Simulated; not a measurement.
# Defect calculation: Si interstitial in metastable polar orthorhombic ZrO2

Method: PBE, PAW (plane waves to 420 eV). The supercell holds 96 host sites (2×2×2 repeats of a cell of 12 atoms), with a 2×2×2 shifted k-point sampling for the final energies. Site at the start: void with 2O nearest, no. 1. Energies of charged states are corrected for periodic images (point charge plus alignment at distant sites). Dielectric constants: PBE linear response of the host. Finite-size and sampling errors can reach tenths of an eV here.  Spin–orbit coupling is left out. Each state is the lowest found from its start.

Formation energies E_f are given with the Fermi level at the valence-band maximum. Chemical conditions: O-rich (Δμ(Si) = -8.35 eV, bounded by alpha cristobalite; only phases computed here count, gases as isolated molecules at 0 K); Zr-rich (Δμ(Si) = -1.00 eV, bounded by ZrSi2 (Cmcm); only phases computed here count, gases as isolated molecules at 0 K). Reference phases: Si: silicon.

The name describes the start; the neighbours show where the atoms ended.

Charges with a result: +3, +2, +1, 0. Others weren't obtained, and one of them could lie lower, also by skipping a charge.

```
charge         moment (μB)  point group  largest move off a lattice site (Å)  neighbours of the last Si atom of the defect at the end (Å)  image correction with alignment (eV)  E_f, O-rich (eV)  E_f, Zr-rich (eV)
------  ------------------  -----------  -----------------------------------  -----------------------------------------------------------  ------------------------------------  ----------------  -----------------
+3†                    1.0            –                                 0.44                       O 1.71, O 1.76, O 1.81, O 1.81, O 1.84                                  0.96                 –                  –
+2      not spin-polarised           C1                                 0.39                       O 1.72, O 1.81, O 1.85, O 1.88, O 2.10                                  0.53              7.52               0.17
+1                     1.0           C1                                 0.42                       O 1.71, O 1.84, O 1.88, O 1.93, O 2.32                                  0.22             10.81               3.46
0       not spin-polarised           C1                                 0.43                       O 1.73, O 1.78, O 2.23, O 2.31, O 2.35                                  0.00             13.93               6.58
```

† Not settled in this cell, so no level is given: charge +3: carriers not clearly localised.

Point groups are those of the whole cell at tolerances of 0.03 and 0.1 Å ("near" where only the looser one holds); none is given for unsettled states.

Transition levels above the valence-band maximum: ε(+2/+1) = 3.29 eV; ε(+1/0) = 3.12 eV. With a charge missing or unsettled, these needn't be thermodynamic levels.

Flagged in the runs: a host whose relaxation on this sampling wasn't shown to rest, a strain field that reaches the edge of the cell.
